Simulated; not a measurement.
A periodic model of amorphous Si30N42 on fcc Rh (111): The frame is taken from a snapshot of dynamics held at 300 K (mean kinetic temperature of the stretch 328 K), run with the CHGNet potential and a short-range wall. N atoms were pushed apart under 1.9 Å during the dynamics, to hinder bonds among them. The film was packed at a set density and make-up, and crystal atoms are held in the hot stages. The stretch lasted under a few ps.

```xyz
120
Lattice="8.1247 0.0000 0.0000 0.0000 9.3816 0.0000 0.0000 0.0000 20.2649" Properties=species:S:1:pos:R:3 pbc="T T T"
Rh     8.1192     1.4812     0.1214
Rh     1.3750     3.8063     0.2217
Rh     0.0890     6.1431     0.3717
Rh     1.6078     8.6757     0.0168
Rh     2.8429     1.5991     0.2964
Rh     4.1729     3.7524     0.2090
Rh     2.8661     6.3017    20.0221
Rh     4.2196     8.6405     0.2765
Rh     5.4458     1.6059     0.3397
Rh     6.8213     3.8113     0.0953
Rh     5.5223     6.2332     0.3883
Rh     7.0028     8.5013     0.2740
Rh     1.3541     0.7818     2.5113
Rh     0.0000     3.1272     2.5113
Rh     1.3541     5.4726     2.5113
Rh     0.0000     7.8180     2.5113
Rh     4.0623     0.7818     2.5113
Rh     2.7082     3.1272     2.5113
Rh     4.0623     5.4726     2.5113
Rh     2.7082     7.8180     2.5113
Rh     6.7705     0.7818     2.5113
Rh     5.4164     3.1272     2.5113
Rh     6.7705     5.4726     2.5113
Rh     5.4164     7.8180     2.5113
Rh     0.0000     0.0000     4.7225
Rh     1.3541     2.3454     4.7225
Rh     0.0000     4.6908     4.7225
Rh     1.3541     7.0362     4.7225
Rh     2.7082     0.0000     4.7225
Rh     4.0623     2.3454     4.7225
Rh     2.7082     4.6908     4.7225
Rh     4.0623     7.0362     4.7225
Rh     5.4164     0.0000     4.7225
Rh     6.7705     2.3454     4.7225
Rh     5.4164     4.6908     4.7225
Rh     6.7705     7.0362     4.7225
Rh     7.8704     1.7523     7.2547
Rh     1.0671     4.0253     6.9475
Rh     7.8483     6.4354     7.0661
Rh     1.2811     8.8148     6.9540
Rh     2.6791     1.9256     6.8447
Rh     3.7703     4.2393     7.3217
Rh     2.4848     6.4924     7.2819
Rh     3.9783     8.8147     7.0861
Rh     5.1061     1.7533     7.6160
Rh     6.5262     4.0818     7.2142
Rh     5.2124     6.3613     6.8058
Rh     6.5327     8.8057     6.8724
Si     2.3086     0.3383    13.1681
Si     3.4229     6.8892    13.0833
Si     7.4540     8.1801    16.1313
Si     2.4865     9.1314    16.5223
Si     4.2358     3.6970    16.0102
Si     1.0310     3.7378    15.1280
Si     3.5165     1.8724    14.6264
Si     7.3618     0.4267    12.2779
Si     4.7809     7.6725    18.1892
Si     1.0303     2.7663    12.1032
Si     6.6193     2.6538    10.4055
Si     6.5372     7.1444    13.3406
Si     2.5180     4.9989    10.9035
Si     0.5957     1.8376    17.4043
Si     4.3097     6.4109     9.1836
Si     1.1140     6.5672    15.3251
Si     8.0348     4.8384    12.2659
Si     5.4069     0.3022     9.5115
Si     3.9162     2.2760    11.4611
Si     2.7605     2.5459    18.4265
Si     6.3928     0.2226    18.0090
Si     5.3928     5.1436    11.3858
Si     5.1934     4.8634    18.0223
Si     0.0455     8.0111     8.8694
Si     4.1904     6.8286    15.4924
Si     2.6168     0.0107     9.5292
Si     6.6649     1.5904    15.1012
Si     0.4856     7.6526    18.4874
Si     0.9961     7.6671    11.5870
Si     0.3826     4.7064    17.8040
N      2.9167     5.4568     9.2935
N      2.1792     1.0869    17.4869
N      6.5487     0.2590    16.1896
N      1.1038     8.0429    16.5164
N      2.6449     6.4930    14.6184
N      5.6870     5.8945     9.8976
N      1.1435     5.8891    11.5673
N      6.8187     4.3298    18.2078
N      3.6273     1.5303    12.9514
N      5.2354     3.3949    11.1136
N      7.6569     7.0425    14.8192
N      0.9559     5.9727    18.7697
N      0.6262     3.8027    13.4192
N      2.5049     3.2443    11.3271
N      0.0289     2.4376    15.8558
N      4.0416     8.2180     9.2346
N      1.7207     0.8199     8.1920
N      4.9278     7.3010    13.9748
N      0.9289     1.1054    12.4699
N      6.8233     7.8100    17.8947
N      3.8888     8.0308    16.6859
N      5.0916     2.3805    15.2572
N      2.6209     0.3671    14.8969
N      2.7343     3.3948    15.1841
N      6.6701     1.0739    13.5555
N      4.5719     6.1196    18.9537
N      6.5988     5.6334    12.5325
N      7.5630     8.1224    12.3042
N      3.8131     5.6149    12.0433
N      7.9454     3.5134    11.0637
N      4.1266     3.4423    17.7842
N      1.2315     8.3739    10.0533
N      4.7262     5.3561    16.2527
N      7.5630     1.2500    18.4576
N      3.8932     0.9906    10.2619
N      0.8683     5.1062    16.1634
N      2.3484     8.1921    12.4344
N      6.5638     0.9698    10.7863
N      4.7745     0.0077    18.7732
N      6.5889     8.5734     8.8640
N      6.5838     2.6061     8.5896
N      1.2804     3.2820    18.0725
```

These are PBE, scalar-relativistic without spin-orbit coupling (plane waves to 420 eV, PAW) values and carry that method's errors. Sampling: a 2×2×1 Γ-centred mesh; Fermi-Dirac width 0.1 eV; no spin polarisation.

What static pressure (without the ions' kinetic part) does the frame have on this sampling and cutoff?

-0.91 GPa

Give the DFT forces beside those of the CHGNet potential, and the mean absolute difference of the components.


| atom | Fx | Fy | Fz | Fx CHGNet | Fy CHGNet | Fz CHGNet |
|---|---|---|---|---|---|---|
| Rh1 | 0.21 | 0.03 | 1.10 | 0.08 | -0.15 | -0.08 |
| Rh2 | 0.24 | -0.13 | 0.52 | 0.20 | 0.07 | 0.00 |
| Rh3 | 0.25 | 0.05 | 0.15 | 0.33 | 0.05 | -0.47 |
| Rh4 | -1.03 | -0.27 | 0.50 | -0.79 | -0.50 | 0.29 |
| Rh5 | -0.87 | -0.57 | 0.39 | -0.83 | -0.33 | -0.12 |
| Rh6 | -0.44 | 1.43 | 0.78 | -0.39 | 1.35 | 0.10 |
| Rh7 | -1.19 | -0.68 | 0.57 | -0.62 | -0.38 | 0.28 |
| Rh8 | -0.44 | -0.23 | 1.01 | 0.04 | -0.14 | 0.14 |
| Rh9 | 0.54 | -0.73 | 0.31 | 0.63 | -0.92 | -0.22 |
| Rh10 | -0.04 | 0.97 | -0.21 | 0.13 | 0.73 | -0.45 |
| Rh11 | 0.04 | -0.02 | 1.06 | 0.06 | -0.19 | 0.19 |
| Rh12 | -0.52 | 0.29 | 0.75 | -0.19 | 0.07 | -0.02 |
| Rh13 | -0.11 | 0.02 | -0.44 | -0.11 | -0.10 | -0.28 |
| Rh14 | -0.04 | -0.24 | -0.52 | -0.09 | -0.01 | -0.29 |
| Rh15 | 0.37 | -0.34 | 0.12 | 0.43 | -0.11 | 0.07 |
| Rh16 | 0.38 | -0.04 | 0.19 | 0.33 | 0.11 | 0.04 |
| Rh17 | 0.13 | 0.00 | 0.52 | 0.05 | -0.02 | 0.35 |
| Rh18 | -0.04 | 0.10 | -0.18 | 0.00 | 0.12 | 0.04 |
| Rh19 | -0.17 | -0.12 | -0.06 | -0.30 | -0.07 | -0.26 |
| Rh20 | 0.00 | 0.12 | -0.38 | -0.11 | -0.07 | -0.47 |
| Rh21 | 0.31 | -0.04 | 0.15 | 0.13 | 0.04 | -0.08 |
| Rh22 | 0.30 | 0.03 | -0.21 | 0.14 | 0.15 | 0.02 |
| Rh23 | 0.23 | -0.34 | 0.28 | 0.12 | -0.27 | 0.19 |
| Rh24 | 0.14 | 0.05 | 0.09 | 0.05 | 0.17 | 0.16 |
| Rh25 | -0.36 | 0.21 | -0.04 | -0.05 | 0.24 | -0.06 |
| Rh26 | -0.47 | 0.33 | -0.27 | -0.48 | 0.13 | -0.25 |
| Rh27 | -0.31 | 0.22 | 0.11 | -0.21 | 0.07 | 0.18 |
| Rh28 | 0.00 | 0.01 | 0.64 | 0.02 | -0.18 | 0.40 |
| Rh29 | 0.26 | -0.01 | -0.59 | 0.20 | 0.01 | -0.04 |
| Rh30 | 0.63 | 0.12 | -0.05 | 0.34 | 0.24 | 0.23 |
| Rh31 | -0.13 | 0.09 | 0.39 | 0.08 | 0.06 | 0.60 |
| Rh32 | -0.77 | 0.37 | -0.52 | -0.64 | 0.22 | -0.35 |
| Rh33 | -0.69 | 0.41 | -0.23 | -0.49 | 0.40 | -0.43 |
| Rh34 | -0.17 | 0.17 | 0.07 | 0.00 | 0.08 | 0.62 |
| Rh35 | -0.24 | -0.29 | 0.20 | -0.07 | -0.32 | 0.32 |
| Rh36 | -0.01 | 0.29 | -0.33 | 0.17 | -0.04 | -0.11 |
| Rh37 | 0.53 | 0.22 | 0.25 | 0.45 | -0.08 | -0.05 |
| Rh38 | 0.89 | 0.71 | -0.38 | 0.18 | 0.35 | -0.35 |
| Rh39 | 1.11 | -0.33 | -0.03 | 0.89 | -0.10 | 0.16 |
| Rh40 | -0.64 | -0.67 | -0.93 | -0.35 | -0.64 | -0.34 |
| Rh41 | -1.01 | -1.19 | 1.22 | -0.50 | -0.54 | 0.52 |
| Rh42 | -0.34 | -0.33 | -0.28 | 0.01 | 0.14 | -0.01 |
| Rh43 | -0.53 | -0.99 | -0.43 | -0.26 | -0.53 | -0.28 |
| Rh44 | -0.50 | -0.73 | -0.13 | -0.39 | -0.69 | 0.15 |
| Rh45 | 0.89 | 0.23 | -0.74 | 0.41 | 0.03 | -0.31 |
| Rh46 | 0.38 | -0.22 | -0.11 | 0.01 | -0.07 | -0.26 |
| Rh47 | 0.22 | -0.05 | 0.96 | 0.10 | -0.07 | 1.06 |
| Rh48 | 1.18 | -0.75 | 0.20 | 0.71 | 0.03 | 0.84 |
| Si49 | 0.67 | 0.78 | -0.17 | 0.42 | 0.74 | -0.06 |
| Si50 | -0.68 | 0.49 | 0.58 | -0.56 | 0.40 | 0.49 |
| Si51 | -0.54 | 0.47 | -0.22 | -0.33 | 0.43 | 0.32 |
| Si52 | 1.07 | -0.27 | -1.73 | 0.60 | -0.51 | -0.89 |
| Si53 | -0.57 | 0.51 | 0.49 | -0.20 | 0.52 | 0.64 |
| Si54 | 0.17 | -1.75 | -0.47 | -0.13 | -1.07 | -0.25 |
| Si55 | 1.12 | 0.54 | -0.55 | 0.82 | 0.35 | -0.52 |
| Si56 | 0.74 | 1.33 | -1.01 | -0.10 | 1.36 | -0.50 |
| Si57 | -0.30 | 1.76 | 0.07 | -0.25 | 0.76 | 0.43 |
| Si58 | 0.74 | -0.96 | -0.96 | 0.36 | -0.61 | -0.79 |
| Si59 | 0.49 | 0.42 | 0.52 | 0.16 | 0.07 | 0.09 |
| Si60 | 1.64 | -0.56 | 1.36 | 1.27 | -0.08 | 0.93 |
| Si61 | 0.24 | -0.68 | 1.51 | 0.40 | -0.26 | 0.84 |
| Si62 | -0.33 | 0.96 | -1.52 | 0.04 | 0.63 | -0.47 |
| Si63 | 0.51 | 1.93 | -1.32 | 0.33 | 1.02 | -1.20 |
| Si64 | 0.47 | 0.19 | 1.22 | 0.39 | 0.13 | 0.75 |
| Si65 | 0.54 | 0.06 | -1.63 | 0.80 | -0.03 | -1.34 |
| Si66 | -0.86 | -1.45 | 1.12 | -0.17 | -0.64 | 0.48 |
| Si67 | 0.01 | 1.04 | -0.94 | 0.18 | 0.58 | -0.69 |
| Si68 | 2.34 | -0.53 | 0.08 | 1.06 | -0.15 | 0.53 |
| Si69 | -1.88 | -0.68 | -1.12 | -1.45 | -0.65 | -0.22 |
| Si70 | -1.13 | -0.46 | -0.29 | -0.86 | -0.06 | -0.69 |
| Si71 | 0.45 | -2.53 | -2.07 | 0.41 | -1.21 | -0.77 |
| Si72 | 0.32 | -0.47 | -1.67 | -0.09 | -0.55 | -0.96 |
| Si73 | -1.08 | -1.49 | -0.49 | -0.65 | -0.86 | 0.06 |
| Si74 | 1.14 | -1.24 | -0.31 | 0.67 | -0.56 | -0.49 |
| Si75 | 0.05 | 1.06 | -0.10 | 0.02 | 0.44 | -0.62 |
| Si76 | 0.40 | -0.58 | 0.94 | 0.37 | -0.09 | 0.95 |
| Si77 | -1.02 | -2.01 | 0.02 | -0.99 | -1.45 | -0.22 |
| Si78 | -1.58 | -0.52 | -0.70 | -0.93 | -0.24 | 0.07 |
| N79 | -0.49 | -0.37 | -1.01 | -0.45 | -0.40 | -0.38 |
| N80 | 0.27 | 0.47 | 0.45 | -0.20 | 0.10 | 0.17 |
| N81 | 0.31 | -1.21 | 1.12 | 0.44 | -1.03 | 0.40 |
| N82 | -1.50 | -0.96 | 1.50 | -0.88 | -0.46 | 0.52 |
| N83 | 0.55 | 0.51 | -0.44 | 0.44 | 0.33 | -0.50 |
| N84 | 0.83 | -0.07 | 0.64 | 0.39 | -0.41 | 0.50 |
| N85 | -0.75 | 0.57 | 0.08 | -0.51 | 0.37 | 0.14 |
| N86 | 0.53 | 0.67 | 0.40 | 0.28 | 0.28 | 0.50 |
| N87 | -0.75 | -1.26 | 0.64 | -0.70 | -1.03 | 0.63 |
| N88 | -0.38 | -0.16 | 0.29 | -0.38 | -0.06 | 0.49 |
| N89 | -1.70 | 1.35 | -0.67 | -1.43 | 0.76 | -0.50 |
| N90 | 0.46 | 1.87 | 0.31 | 0.23 | 1.04 | 0.33 |
| N91 | -0.07 | 0.97 | 2.07 | 0.08 | 0.58 | 1.54 |
| N92 | -0.91 | 1.87 | -0.75 | -0.80 | 1.25 | -0.58 |
| N93 | -0.69 | -0.41 | -0.86 | -0.59 | -0.17 | -0.83 |
| N94 | -0.51 | 0.61 | -0.63 | -0.47 | 0.49 | -0.35 |
| N95 | 0.35 | 1.19 | 0.56 | 0.23 | 0.72 | 0.55 |
| N96 | 0.11 | 0.53 | -0.77 | 0.06 | 0.46 | -0.37 |
| N97 | -0.24 | -0.54 | -0.98 | 0.05 | -0.38 | -0.58 |
| N98 | 0.42 | -0.22 | -1.60 | 0.13 | 0.08 | -1.28 |
| N99 | 0.39 | -0.70 | 1.32 | 0.16 | -0.28 | 0.56 |
| N100 | -0.90 | 0.92 | 0.77 | -0.94 | 0.76 | 0.68 |
| N101 | 0.12 | 0.51 | 0.13 | 0.19 | 0.78 | -0.22 |
| N102 | 1.02 | -1.80 | -0.18 | 0.90 | -1.45 | -0.36 |
| N103 | -0.89 | 0.34 | 1.47 | -0.26 | 0.26 | 1.41 |
| N104 | -0.28 | 1.41 | -1.38 | -0.30 | 1.16 | -0.66 |
| N105 | -0.79 | -0.44 | 0.42 | -0.70 | -0.40 | 0.49 |
| N106 | 0.06 | -0.74 | -0.66 | 0.20 | -0.76 | -0.47 |
| N107 | -0.15 | -0.09 | -1.51 | -0.06 | -0.20 | -0.95 |
| N108 | 0.05 | -0.25 | 0.55 | 0.32 | 0.05 | 0.69 |
| N109 | -0.14 | -0.07 | 0.14 | 0.07 | -0.08 | -0.23 |
| N110 | -0.26 | 0.48 | 0.26 | 0.22 | 0.37 | 0.06 |
| N111 | 1.00 | 0.13 | 0.68 | 0.54 | -0.16 | -0.12 |
| N112 | 0.72 | 0.63 | 0.88 | 0.83 | 0.66 | 1.03 |
| N113 | -0.79 | 0.60 | 0.34 | -0.57 | 0.26 | 0.26 |
| N114 | -0.78 | 0.15 | 0.12 | -0.47 | -0.07 | -0.24 |
| N115 | 2.37 | -0.87 | 1.29 | 1.95 | -0.70 | 1.11 |
| N116 | -0.07 | -0.06 | -0.49 | 0.12 | -0.09 | -0.19 |
| N117 | 1.99 | -0.09 | -1.38 | 1.04 | -0.46 | -0.58 |
| N118 | 0.37 | 0.34 | 0.13 | -0.21 | 0.21 | -0.19 |
| N119 | 0.51 | 0.62 | -0.54 | 0.43 | 0.47 | -0.24 |
| N120 | -0.68 | 1.06 | 1.23 | -0.37 | 0.41 | 0.56 |
(forces in eV/Å)
Mean absolute difference 0.285 eV/Å against an r.m.s. DFT component of 0.78 eV/Å.
